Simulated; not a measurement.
# GaP: Li interstitial (started 2.22 Å from the nearest host atom), symmetric start

Base system: an 8-atom supercell of GaP in the zinc blende structure (space group F-43m, No. 216; a = 5.4385 Å) at its relaxed geometry.

Now apply this change: a neutral Li interstitial (started 2.22 Å from the nearest host atom), symmetric start, atoms relaxed at fixed cell.

Method: PBEsol (PAW, without spin-orbit coupling). Settings: 5×5×5 k-points, 0.01 eV Fermi–Dirac smearing.

```yaml
pressure: 3.9 GPa (base 0.0 GPa)
largest_displacement_of_a_host_atom_from_its_site_in_the_perfect_cell: 0.04 Å
final_site_of_the_added_atom: 4 P at 2.39 Å and 6 Ga at 2.71 Å
```

Other magnetic orders, which the real material may have, were not ruled out. The cell is small, so the values are those of an ordered compound at a high defect concentration; dilute-limit values will differ. The mesh was chosen for an insulator and is coarse for the gapless case. The defect started on the symmetric site and kept its symmetry, so it may sit on a saddle. Starting moments died away, wholly or in part, for Li interstitial (started 2.22 Å from the nearest host atom); another magnetic solution may exist. The defect cell is spin-polarised and ends with 0.0 μB.
